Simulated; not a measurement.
Consider a 16-atom cell of Zn(Se,O) started in the zinc blende structure, site fractions Se 0.875, O 0.125, short-range order -0.14 among the nearest mixed sites of the first mixed sublattice (0 is random, a negative value favours unlike neighbours), space group F-43m at the end, an ordered arrangement that its symmetry holds. Its start:

```yaml
crystal:
  lattice:
    - [0.00000, 5.60537, 5.60537]
    - [5.60537, 0.00000, 5.60537]
    - [5.60537, 5.60537, 0.00000]
  atoms:
    - { symbol: Zn, position: [0.00287, 0.99904, 0.99904] }
    - { symbol: Zn, position: [0.01652, 0.95045, 0.51652] }
    - { symbol: Zn, position: [0.01652, 0.51652, 0.95045] }
    - { symbol: Zn, position: [0.01652, 0.51652, 0.51652] }
    - { symbol: Zn, position: [0.49904, 0.99904, 0.99904] }
    - { symbol: Zn, position: [0.49904, 0.99904, 0.50287] }
    - { symbol: Zn, position: [0.49904, 0.50287, 0.99904] }
    - { symbol: Zn, position: [0.45045, 0.51652, 0.51652] }
    - { symbol: Se, position: [0.11895, 0.13105, 0.13105] }
    - { symbol: Se, position: [0.11895, 0.13105, 0.61895] }
    - { symbol: Se, position: [0.11895, 0.61895, 0.13105] }
    - { symbol: O, position: [0.12500, 0.62500, 0.62500] }
    - { symbol: Se, position: [0.62500, 0.12500, 0.12500] }
    - { symbol: Se, position: [0.63105, 0.13105, 0.61895] }
    - { symbol: Se, position: [0.63105, 0.61895, 0.13105] }
    - { symbol: Se, position: [0.63105, 0.61895, 0.61895] }
```

The mixing enthalpy is taken against the end members in the zinc blende type (which need not be the stable form of ZnO), relaxed in the same cell and mesh.

Values marked by level come from PBE (plane waves to 420 eV, PAW); HSE06 (plane waves to 420 eV, PAW). Geometries and values that name no level are of the first. No spin–orbit coupling; PBE gaps are too small against experiment. Its k-point mesh 4×4×4, Fermi–Dirac width 0.01 eV. HSE06 ran on meshes of its own (3×3×3); its edges and gaps are taken over the mesh and over extra points off it, mostly where PBE has its edges.

Task: Predict the alloy's volume, bond lengths, mixing enthalpy and gap.

Result: The volume per atom comes out as 21.91 Å³ and the Se–Zn bonds (within 1.22 times the sum of covalent radii) comes out as 2.474 Å on average, from 2.432 to 2.526 (28). The O–Zn bonds (within 1.22 times the sum of covalent radii) is 2.125 Å on average, from 2.125 to 2.125 (4) and the mixing enthalpy per site of the mixed sublattice comes out as 147 meV. The departure of the mean lattice parameter from Vegard's line is under 0.15 %, inside the noise of the relaxations, the PBE gap over the mesh and listed points off it comes out as closed or nearly so and the HSE06 gap (3×3×3 mesh) is 1.01 eV.
